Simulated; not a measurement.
**HfO2, pressure series**

Consider HfO$_{2}$ (space group Pca2_1, No. 29; a = 5.294 Å, b = 5.069 Å, c = 5.101 Å).

Cell and atoms are relaxed at each pressure.

All numbers come from PBE, PAW, 420 eV (no SOC).

Base values:

```
Property   Result
--------  -------
Band gap  4.39 eV
```

Question: The aim is a band gap between 3.43 eV and 3.81 eV. Which of these changes reaches it?
(A) pressure 1.8 GPa
(B) pressure −2 GPa
(C) pressure 45 GPa
(D) pressure 4.2 GPa

Answer: C, pressure 45 GPa. It gives 3.60 eV; pressure 4.2 GPa gives 4.43 eV; pressure −2 GPa gives 4.38 eV; pressure 1.8 GPa gives 4.40 eV. Changes not listed may reach it too

With Hf present, leaving out spin-orbit coupling can change the band edges. Load acts through the strain it causes; cell and atoms are relaxed under it. No phonon test of stability was made. No other phases were tried under pressure. Along this pressure series the structure jumps between pressure 30 GPa and pressure 45 GPa; cells beyond that are another form of it. This is not the structure that HfO2 has at room temperature and ambient pressure.
